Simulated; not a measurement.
A 120-atom cell of F on the O site in beta Ga2O3, charge +1, off equilibrium (a step of a relaxation). The numbers are results of PBE, PAW (plane waves to 420 eV), not measurements. 2×2×2 shifted k-points, no spin polarisation. The relaxation began from host sites, with small random moves. Other starts of this defect can end lower.

```
120
Lattice="12.455 0.000 0.002 0.000 9.250 0.000 -2.785 0.000 11.420" Properties=species:S:1:pos:R:3 pbc="T T T"
Ga     0.084    -0.050     4.564
Ga     1.547     1.548     1.737
Ga     3.324     0.006     3.921
Ga     4.817     1.536     1.175
Ga     6.253     1.542     4.534
Ga     7.772     0.004     1.801
Ga     9.519     1.548     3.884
Ga    11.091     0.023     1.131
F     -0.992     1.515     4.248
O      1.878     0.002     0.625
O      1.358     0.008     3.212
O      3.451     1.535     2.495
O      2.929     1.544     5.091
O      5.817    -0.001     1.472
O      5.251    -0.004     4.250
O      8.122     1.542     0.631
O      7.568     1.532     3.217
O      9.688    -0.003     2.509
O      9.218     0.003     5.113
O     12.028     1.516     1.531
Ga    -1.388    -0.014    10.250
Ga     0.175     1.510     7.579
Ga     1.916    -0.010     9.641
Ga     3.440     1.537     6.886
Ga     4.854     1.539    10.257
Ga     6.381     0.003     7.510
Ga     8.128     1.550     9.618
Ga     9.688    -0.006     6.872
O     -2.377     1.542     9.950
O      0.475     0.023     6.360
O     -0.007    -0.013     8.946
O      2.077     1.538     8.205
O      1.555     1.539    10.802
O      4.436     0.002     7.170
O      3.856    -0.002     9.967
O      6.728     1.547     6.331
O      6.210     1.543     8.930
O      8.290     0.002     8.204
O      7.789     0.004    10.793
O     10.663     1.528     7.131
Ga     0.081     3.125     4.565
Ga     1.520     4.628     1.797
Ga     3.316     3.081     3.929
Ga     4.802     4.629     1.178
Ga     6.239     4.627     4.546
Ga     7.750     3.094     1.784
Ga     9.506     4.664     3.942
Ga    11.032     3.097     1.199
O     -0.985     4.634     4.257
O      1.870     3.088     0.616
O      1.353     3.068     3.196
O      3.440     4.611     2.493
O      2.938     4.621     5.083
O      5.808     3.082     1.468
O      5.248     3.085     4.252
O      8.123     4.629     0.629
O      7.606     4.617     3.218
O      9.709     3.038     2.478
O      9.238     3.096     5.069
O     12.032     4.625     1.478
Ga    -1.385     3.080    10.239
Ga     0.144     4.629     7.515
Ga     1.917     3.088     9.641
Ga     3.432     4.621     6.881
Ga     4.852     4.627    10.255
Ga     6.371     3.078     7.504
Ga     8.130     4.618     9.615
Ga     9.691     3.105     6.888
O     -2.384     4.625     9.942
O      0.478     3.087     6.337
O     -0.014     3.081     8.922
O      2.064     4.615     8.196
O      1.548     4.623    10.799
O      4.427     3.082     7.168
O      3.857     3.081     9.965
O      6.729     4.631     6.330
O      6.211     4.625     8.926
O      8.291     3.091     8.200
O      7.781     3.075    10.792
O     10.662     4.629     7.177
Ga     0.010     6.167     4.534
Ga     1.527     7.698     1.796
Ga     3.296     6.166     3.929
Ga     4.815     7.715     1.178
Ga     6.239     7.708     4.547
Ga     7.748     6.163     1.797
Ga     9.499     7.689     3.870
Ga    11.037     6.170     1.157
O     -0.970     7.695     4.257
O      1.874     6.168     0.628
O      1.372     6.157     3.224
O      3.440     7.714     2.495
O      2.937     7.716     5.092
O      5.809     6.162     1.477
O      5.231     6.164     4.245
O      8.114     7.706     0.633
O      7.598     7.693     3.227
O      9.681     6.165     2.497
O      9.196     6.182     5.090
O     12.047     7.707     1.477
Ga    -1.386     6.162    10.255
Ga     0.142     7.692     7.518
Ga     1.912     6.164     9.635
Ga     3.430     7.705     6.882
Ga     4.857     7.707    10.257
Ga     6.374     6.164     7.504
Ga     8.132     7.712     9.612
Ga     9.658     6.181     6.885
O     -2.382     7.708     9.954
O      0.485     6.168     6.337
O     -0.013     6.166     8.941
O      2.070     7.715     8.197
O      1.554     7.704    10.803
O      4.424     6.163     7.175
O      3.849     6.165     9.966
O      6.723     7.706     6.336
O      6.208     7.706     8.931
O      8.293     6.168     8.200
O      7.782     6.168    10.794
O     10.659     7.719     7.194
```

Question: Which atoms (counted from 1) feel the largest forces, and how much energy is released by the end of this relaxation?

Answer: 
```tsv
atom	Fx	Fy	Fz	size (eV/Å)
Ga7	-2.42	-0.21	-0.19	2.44
Ga1	0.81	-1.64	0.23	1.85
Ga41	0.67	1.57	-0.05	1.71
O19	0.08	0.26	-1.22	1.25
Ga48	0.40	-0.33	-1.03	1.16
Ga8	-0.64	-0.91	0.28	1.14
```
Relaxation lowers the energy by 0.65 eV.
